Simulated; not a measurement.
**Response to strain in Ni3Sn2S2**

The parent structure is Ni3Sn2S2 (space group R-3m, No. 166; a = 5.424 Å, c = 13.031 Å (hexagonal axes); non-magnetic). Axes: x lies along a and z along c of the hexagonal cell.

Strains are applied to the cell and any free atomic positions relax; under biaxial strain the out-of-plane vector relaxes too.

Level of theory: PBEsol, spin-orbit coupling left out.

Notes on the quantities. energy relative to the base: free energy F; pressure: mean of the normal stresses, compression positive.

| variant | shortest interatomic distance | energy relative to the base | pressure |
|---|---|---|---|
| base | 2.163 Å | 0 meV/atom | 0.0 GPa |
| biaxial strain +1.19 %, plane normal [001], relaxed out of plane | 2.160 Å | … | -1.1 GPa |
| biaxial strain +1.53 %, plane normal [001], relaxed out of plane | 2.159 Å | … | … |
| biaxial strain +4.44 %, plane normal [001], relaxed out of plane | … | +24 meV/atom | -3.3 GPa |
| tensor shear ε_yz = +0.33 % | 2.162 Å | +0.1 meV/atom | 0.0 GPa |

Question: Complete the table.

Answer: 
- biaxial strain +1.19 %, plane normal [001], relaxed out of plane, energy relative to the base: +1.9 meV/atom
- biaxial strain +1.53 %, plane normal [001], relaxed out of plane, energy relative to the base: +3.1 meV/atom
- biaxial strain +1.53 %, plane normal [001], relaxed out of plane, pressure: -1.3 GPa
- biaxial strain +4.44 %, plane normal [001], relaxed out of plane, shortest interatomic distance: 2.155 Å

All cells use an 11×11×11 k-mesh. Whether these cells are dynamically stable was not tested. Starting moments died away, wholly or in part, for the base; another magnetic solution may exist. The final runs are not spin-polarised.
